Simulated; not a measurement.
Consider this model of amorphous gallium oxide (Ga₂₈O₄₂).

```
Ga2O3
1.0
    9.80830     0.00000     0.00000
    0.00000     9.80830     0.00000
    0.00000     0.00000     9.80830
Ga O
28 42
Direct
  0.08673   0.66988   0.69211
  0.35890   0.72412   0.17931
  0.32400   0.91665   0.71135
  0.52845   0.07001   0.55489
  0.78468   0.07401   0.76423
  0.50194   0.04563   0.22378
  0.76690   0.82798   0.53467
  0.12477   0.85501   0.95838
  0.99559   0.05597   0.52736
  0.73123   0.30806   0.93867
  0.39080   0.59656   0.74188
  0.47490   0.38088   0.16726
  0.52580   0.89369   0.92412
  0.95089   0.32828   0.33893
  0.26226   0.87277   0.42359
  0.29885   0.12452   0.98103
  0.88689   0.52936   0.06780
  0.97084   0.11519   0.06135
  0.71737   0.54098   0.72557
  0.47185   0.24454   0.77876
  0.68478   0.78893   0.19283
  0.20595   0.53663   0.99956
  0.50680   0.41345   0.52079
  0.19817   0.53570   0.44482
  0.21205   0.18845   0.29039
  0.71248   0.53332   0.37394
  0.78153   0.07879   0.33871
  0.85113   0.81504   0.92363
  0.52943   0.75769   0.08468
  0.04459   0.56179   0.54832
  0.21754   0.56546   0.80856
  0.69087   0.98782   0.60864
  0.25028   0.69120   0.34410
  0.69619   0.46104   0.54896
  0.15542   0.14077   0.10936
  0.87156   0.18237   0.92085
  0.78698   0.71039   0.68119
  0.59715   0.12124   0.38029
  0.95674   0.02230   0.70443
  0.22035   0.98604   0.86774
  0.00907   0.73778   0.85226
  0.21482   0.72674   0.05421
  0.88696   0.20974   0.47384
  0.53672   0.48307   0.76538
  0.81118   0.70181   0.07618
  0.35907   0.53165   0.55716
  0.85718   0.47927   0.26544
  0.46133   0.04721   0.76281
  0.66366   0.23128   0.77872
  0.36524   0.90932   0.25995
  0.71001   0.92658   0.88351
  0.38890   0.21744   0.23160
  0.80411   0.48098   0.89038
  0.40597   0.92751   0.53454
  0.88636   0.92978   0.42123
  0.15934   0.05193   0.41932
  0.42942   0.77628   0.79991
  0.96920   0.92774   0.03608
  0.14124   0.35929   0.35675
  0.35720   0.52071   0.11779
  0.69412   0.72308   0.37478
  0.46118   0.03705   0.03339
  0.18270   0.81981   0.61319
  0.89675   0.18456   0.21897
  0.69122   0.97429   0.19456
  0.34686   0.28990   0.90870
  0.53977   0.45882   0.33465
  0.05244   0.45313   0.05948
  0.63633   0.33137   0.09308
  0.44783   0.24820   0.58612
```

Methods: PBE, scalar-relativistic without spin-orbit coupling; r2SCAN, scalar-relativistic without spin-orbit coupling. Neutral PBE cell, which sets geometry, pressure and energy: sampling: a 2×2×2 Γ-centred mesh; Fermi-Dirac width 0.02 eV; no spin polarisation.

A CHGNet melt-quench gave the starting glass, which DFT then relaxed. O atoms were pushed apart during the dynamics, to hinder bonds among them. The hot cell started wider than the set density and was brought back towards it in steps. It is the lowest in DFT energy of 2 quenches. It is a model cell: composition and starting density were chosen by hand, and all elements were melted together. No dispersion term was used. Cooling ran many orders faster than in experiment, which tends to leave more defects and strain. A cell of this size samples the disorder only roughly. The volume was free in the relaxation, at fixed shape.

Give the pressure, the energy against reference phases and the spacing of the highest filled and lowest empty levels.


```json
{
  "Pressure on a 2×2×2 Γ-centred mesh": "0.00 GPa",
  "Largest force and stress component on that mesh (the relaxation ran on the zone centre alone)": "0.04 eV/Å and 1.8 GPa",
  "Energy relative to beta Ga2O3 (lowest mix at this level among the phases computed, not always the ambient ones)": "0.138 eV/atom",
  "Level gap on a 2×2×2 Γ-centred mesh (PBE)": "1.51 eV",
  "Level gap at the zone centre (PBE)": "1.52 eV",
  "Level gap at the zone centre (r2SCAN)": "2.03 eV",
  "Distance between the nearest levels spread over more than a fifth of the atoms or a third of the atoms of their main element (six at least) (PBE, zone centre)": "1.91 eV"
}
```

At PBE and the zone centre, how localised are the states just below and above the Fermi level (participation number: the atoms over which a state spreads)?

The highest filled state is spread over 2.6 atoms' worth, largest on O39, with weights by element (charge in smoothed Voronoi cells) O 0.95, Ga 0.05. The lowest empty state is spread over 62.2 atoms' worth, largest on Ga17, with weights by element (charge in smoothed Voronoi cells) O 0.53, Ga 0.47.

At PBE the levels at the filled edge of the gap are localised (band-tail or defect states), and the nearest spread-out levels lie 1.9 eV apart at the zone centre.

Cut-offs for bonds: Ga-Ga 2.68 Å, Ga-O 2.30 Å, O-O 1.58 Å. Two cations that share two anions don't count as bonded, nor two that share one unless they lie closer than Ga-Ga 2.61 Å.
